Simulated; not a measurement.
Take HfS₂ in the CdI2 type structure (space group P-3m1, No. 164; a = 3.606 Å, c = 5.768 Å; layered, stacked along the Cartesian z axis) as the base. Axes: x lies along a and z along c of the hexagonal cell.

All numbers come from DFT with PBE-D3(BJ), PAW potentials and a 420 eV plane-wave cutoff, scalar-relativistic without spin-orbit coupling.

Base values:

The band gap is 0.85 eV.

Modification: biaxial strain −3.00 %, plane normal [001], relaxed out of plane (Cartesian); in-plane vectors clamped, the third vector and the atoms free.

Estimate the effect on the ratio −ε⊥/ε∥ and band gap.

The ratio −ε⊥/ε∥ comes out as 0.33; the band gap shrinks by 0.30 eV, from 0.85 eV to 0.55 eV.

With Hf present, leaving out spin-orbit coupling can change the band edges. Whether these cells are dynamically stable was not tested.
